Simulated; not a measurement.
## Zn under a change: 7 layers

Take Zn in the hcp (Mg type) structure (space group P6_3/mmc, No. 194; a = 2.623 Å, c = 5.189 Å) as the base. Axes: x lies along a and z along c of the hexagonal cell.

Perturbation: a free-standing slab of 7 layers (7 atoms) is cut normal to the z axis, with 15 Å of vacuum and the in-plane cell held at bulk.

The values are results of PBE (PAW, no spin-orbit coupling), not measurements. k-mesh 20×20×1 (Γ-centred); smearing 0.05 eV (Fermi–Dirac).

```csv
quantity,base,changed,shift
layer's space group (with vacuum),–,P-6m2 (No. 187),–
shortest interatomic distance,2.623 Å,2.623 Å,0.000 Å
band gap,zero,zero,–
excess energy per area of both faces (slab less bulk energy over the cell's area: twice a surface energy) (uncertain by up to 0.2 J/m²),–,0.6 J/m²,–
change of the spacing d12 from its bulk value of 2.594 Å,–,-2.1 %,–
```

Final structure:

```
Zn
1.0
    2.62263     0.00000     0.00000
    1.31132     2.27126     0.00000
    0.00000     0.00000    30.56606
Zn
7
Direct
  0.66667   0.66667   0.24855
  0.33333   0.33333   0.33165
  0.66667   0.66667   0.41464
  0.33333   0.33333   0.50000
  0.66667   0.66667   0.58536
  0.33333   0.33333   0.66835
  0.66667   0.66667   0.75145
```

Cost of the whole job for the changed cell (relaxation, final SCF and bands): around 90 core-seconds (rough).

The excess energy carries the mismatch between the slab's and the bulk's meshes. Each relaxation kept the symmetry of its starting cell; stability was not tested.
